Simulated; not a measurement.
Take HfS2 in the CdI2 type structure (space group P-3m1, No. 164; a = 3.606 Å, c = 5.768 Å; layered, stacked along the Cartesian z axis) as the base. Axes: x lies along a and z along c of the hexagonal cell.

Calculations: Kohn–Sham DFT with the PBE-D3(BJ) functional, run with PAW and 420 eV plane waves, no spin-orbit coupling.

Before the change:

```
Item                  Result
-------------------  -------
Band gap             0.85 eV
Smallest direct gap  1.81 eV
```

Now apply this change: uniaxial strain ε_xx = +3.00 %, all other strain components held at zero; the atoms relax in the strained cell.

### Question
How does this affect the band gap?

### Answer
The band gap grows by 0.09 eV (0.85 eV → 0.94 eV).

### Question
Predict the new smallest direct gap.

### Answer
The smallest direct gap shrinks by 0.14 eV, from 1.81 eV to 1.67 eV.

### Question
What happens to the stress?

### Answer
The stress (xx, yy, zz, yz, xz, xy; compression positive) is (-3.97, -0.76, -0.23, 0.09, 0.00, 0.00) GPa.

### Question
How does this affect the energy relative to the base?

### Answer
The energy grows by 8.3 meV/atom.

### Question
What happens to the largest internal atomic displacement?

### Answer
The largest internal atomic displacement amounts to 0.027 Å.

With Hf present, leaving out spin-orbit coupling can change the band edges. Whether these cells are dynamically stable was not tested.
